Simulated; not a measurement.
## CsGeI3: element substitutions

Take CsGeI3 (space group R3m, No. 160; a = 8.4467 Å, c = 10.8444 Å (hexagonal axes)) as the base.

Each row replaces one element on all its sites; cell and atoms are relaxed.

Calculations: r2SCAN, PAW, 500 eV (no spin-orbit coupling).

```
change   band gap  lattice parameter a  c/a ratio
-------  --------  -------------------  ---------
base      1.16 eV             844.7 pm      1.284
Ge → Si   0.73 eV             835.5 pm      1.292
Cs → La      zero             921.5 pm      1.145
I → Cl    2.38 eV             769.6 pm      1.232
```

With I present, leaving out spin-orbit coupling can change the band edges. Stability against distortions was not tested. As relaxed here, LaGeI3 is a hypothetical phase, not in the database extracts checked. For CsSiI3 and CsGeCl3 in this form, whether it has been made was not checked. The base started in Cm and relaxed to R3m at this level. All final runs are without spin polarisation.
